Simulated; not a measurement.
Take KNbO$_{3}$ in the cubic perovskite structure (space group Pm-3m, No. 221; a = 3.9865 Å) as the base. Axes: x, y, z lie along the cube axes.

Modification: the cell is compressed by 1.06 % along x with no lateral relaxation, atoms relaxed at fixed cell.

Levels (PAW): PBEsol (420 eV, spin-orbit coupling left out); r2SCAN (500 eV, no spin-orbit coupling); HSE06 (420 eV, without spin-orbit coupling).

One geometry, relaxed with PBEsol, under each level:

| level | band gap | lowest conduction level above the VBM at special points | pressure |
|---|---|---|---|
| PBEsol | 1.53 eV | Γ 1.53 eV; X 1.66 eV; Z 1.67 eV; M 4.28 eV | 2.11 GPa |
| r2SCAN | 1.97 eV | Γ 1.97 eV; X 2.10 eV; Z 2.10 eV; M 4.66 eV | 3.70 GPa |
| HSE06 | 2.86 eV | Γ 2.86 eV; X 2.99 eV; Z 2.99 eV | – |

Single points use the geometry relaxed with PBEsol. Their cutoffs differ, which shifts pressures a little. HSE06 gaps are upper bounds (no full band path). The cells carry an imposed strain or load. Whether these cells are dynamically stable was not tested. Many cubic perovskites are stable only at high temperature; tilts and polar distortions were not tested. This is not the structure that KNbO3 has at room temperature and ambient pressure. Labels are those of the standard path for the cell's own space group.
